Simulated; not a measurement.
Substrate model: wurtzite AlN(10-10), 3x2 cell, 3 double layers, lowest double layer fixed; cell 9.3 x 10.0 Å; about 6 Å thick over the host's atoms, 24 atoms held. All values below come from PBE-D3(BJ) (plane waves to 420 eV, PAW). Sampling: 1x1x1 k points. The slab states were run without spin polarisation. No spin-orbit coupling. A thicker slab, a larger cell or a denser mesh can move such energies by a tenth of an eV or more. Barriers come from a climbing-image nudged elastic band between relaxed ends, or a saddle search from its top (force threshold 0.05 eV/Å), without zero-point or thermal terms. The program's default check of the saddle order raised no doubt, which doesn't prove first order. The ends were relaxed from one prepared geometry each.

Structure at the top of the path for: the adsorbed fragment of H2Se loses a further H to the second nearest free site, starting from the product of an earlier step (H2Se dissociates at its Se-H bond, Se on Al and H on N (to an N site 1.8 Å from the first)).

```xyz
75
Lattice="9.3282 0.0000 0.0000 0.0000 9.9572 0.0000 0.0000 0.0000 23.0000" Properties=species:S:1:pos:R:3 pbc="T T T"
N      0.0140     1.8521     7.2211
Al    -0.0018     0.0972     6.9934
Al     1.5531     2.4745     6.4612
N      1.5834     4.3658     6.4216
Al     1.5572    -0.0150     4.5020
N      1.5719     1.8816     4.5837
Al     0.0070     2.4828     3.7355
N     -0.0011     4.3768     3.7099
Al     0.0048    -0.0512     1.7770
N      0.0047     1.8470     1.8704
Al     1.5595     2.5951     1.2372
N      1.5595     4.3493     1.0000
N      0.0069     6.8353     7.2397
Al    -0.0122     5.0669     7.0326
Al     1.5134     7.4167     6.4120
N      1.5773     9.3214     6.3829
Al     1.5754     4.9432     4.5519
N      1.5735     6.8505     4.5820
Al    -0.0014     7.4266     3.7354
N      0.0079     9.3317     3.6751
Al     0.0048     4.9274     1.7770
N      0.0047     6.8256     1.8704
Al     1.5595     7.5738     1.2372
N      1.5595     9.3279     1.0000
N      3.1561     1.9116     7.2484
Al     3.1324     0.1486     6.9548
Al     4.7108     2.4794     6.3555
N      4.6511     4.3526     6.2056
Al     4.6719    -0.0326     4.4824
N      4.6649     1.8538     4.5260
Al     3.1129     2.4815     3.7118
N      3.0991     4.3690     3.6410
Al     3.1142    -0.0512     1.7770
N      3.1141     1.8470     1.8704
Al     4.6689     2.5951     1.2372
N      4.6689     4.3493     1.0000
N      3.1139     6.8269     7.2181
Al     3.1979     4.9243     7.2305
Al     4.7214     7.3955     6.3827
N      4.6550     9.2995     6.3537
Al     4.6682     4.9604     4.4693
N      4.6548     6.8641     4.5410
Al     3.1066     7.4504     3.7075
N      3.1057     9.3419     3.6633
Al     3.1142     4.9274     1.7770
N      3.1141     6.8256     1.8704
Al     4.6689     7.5738     1.2372
N      4.6689     9.3279     1.0000
N      6.2130     1.8324     7.1658
Al     6.2230     0.0818     6.9772
Al     7.7771     2.4545     6.4689
N      7.7213     4.3506     6.4555
Al     7.7814    -0.0238     4.5147
N      7.7842     1.8765     4.5673
Al     6.2327     2.4737     3.7171
N      6.2326     4.3640     3.6440
Al     6.2236    -0.0512     1.7770
N      6.2235     1.8470     1.8704
Al     7.7783     2.5951     1.2372
N      7.7783     4.3493     1.0000
N      6.1922     6.8006     7.2367
Al     6.0786     4.9836     7.2496
Al     7.7480     7.3714     6.4813
N      7.7807     9.2876     6.3697
Al     7.7458     4.9443     4.5749
N      7.7737     6.8436     4.5814
Al     6.2329     7.4378     3.7229
N      6.2322     9.3341     3.6665
Al     6.2236     4.9274     1.7770
N      6.2235     6.8256     1.8704
Al     7.7783     7.5738     1.2372
N      7.7783     9.3279     1.0000
Se     4.3008     4.1703     9.2458
H      3.1587     7.0954     8.2078
H      3.7116     2.8232     8.3967
```

The forward barrier is 0.21 eV, the backward barrier is 0.76 eV and the path length is 2.28 Å. The band iterations is 8 and the movable images is 5. The barrier without the D3 term at these geometries comes out as 0.23 eV and the cost of this run comes out as around 30 core-minutes (rough).
